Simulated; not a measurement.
A 55-atom cell of O interstitial in NiAl (Pm-3m), charge 0, off equilibrium (a step of a relaxation). These are PBE, PAW (plane waves to 420 eV) values and carry that method's errors. 4×4×4 shifted k-points, no spin polarisation. The relaxation began from host sites. No random moves were made, so the site's symmetry is held. Other starts of this defect can end lower.

```
55
Lattice="8.679 0.000 0.000 0.000 8.679 0.000 0.000 0.000 8.679" Properties=species:S:1:pos:R:3 pbc="T T T"
Al     1.446     1.446     1.446
Ni     0.000     0.000     0.000
Al     1.446     1.446     4.340
Ni     0.000     0.000     2.893
Al     1.446     1.446     7.232
Ni     0.000     0.000     5.786
Al     1.446     4.340     1.446
Ni     0.000     2.893     0.000
Al     1.446     4.340     4.340
Ni     0.000     2.893     2.893
Al     1.446     4.340     7.232
Ni     0.000     2.893     5.786
Al     1.446     7.232     1.446
Ni     0.000     5.786     0.000
Al     1.446     7.232     4.340
Ni     0.000     5.786     2.893
Al     1.446     7.232     7.232
Ni     0.000     5.786     5.786
Al     4.340     1.446     1.446
Ni     2.893     0.000     0.000
Al     4.340     1.446     4.340
Ni     2.893     0.000     2.893
Al     4.340     1.446     7.232
Ni     2.893     0.000     5.786
Al     4.340     4.340     1.446
Ni     2.893     2.893     0.000
Al     4.340     4.340     4.340
Ni     2.893     2.893     2.893
Al     4.340     4.340     7.232
Ni     2.893     2.893     5.786
Al     4.340     7.232     1.446
Ni     2.893     5.786     0.000
Al     4.340     7.232     4.340
Ni     2.893     5.786     2.893
Al     4.340     7.232     7.232
Ni     2.893     5.786     5.786
Al     7.232     1.446     1.446
Ni     5.786     0.000     0.000
Al     7.232     1.446     4.340
Ni     5.786     0.000     2.893
Al     7.232     1.446     7.232
Ni     5.786     0.000     5.786
Al     7.232     4.340     1.446
Ni     5.786     2.893     0.000
Al     7.232     4.340     4.340
Ni     5.786     2.893     2.893
Al     7.232     4.340     7.232
Ni     5.786     2.893     5.786
Al     7.232     7.232     1.446
Ni     5.786     5.786     0.000
Al     7.232     7.232     4.340
Ni     5.786     5.786     2.893
Al     7.232     7.232     7.232
Ni     5.786     5.786     5.786
O      0.000     0.736     1.446
```

### Question
Which atoms (counted from 1) feel the largest forces, and how much energy is released by the end of this relaxation?

### Answer

```json
[
 {"atom": "Ni2", "Fx": "0.00", "Fy": "-4.01", "Fz": "-8.02", "size (eV/Å)": "8.97"},
 {"atom": "Ni4", "Fx": "0.00", "Fy": "-4.01", "Fz": "8.02", "size (eV/Å)": "8.97"},
 {"atom": "Al1", "Fx": "6.06", "Fy": "2.92", "Fz": "0.00", "size (eV/Å)": "6.72"},
 {"atom": "Al37", "Fx": "-6.06", "Fy": "2.92", "Fz": "0.00", "size (eV/Å)": "6.72"},
 {"atom": "O55", "Fx": "0.00", "Fy": "1.98", "Fz": "0.00", "size (eV/Å)": "1.98"}
]
```
Relaxation lowers the energy by 3.69 eV.
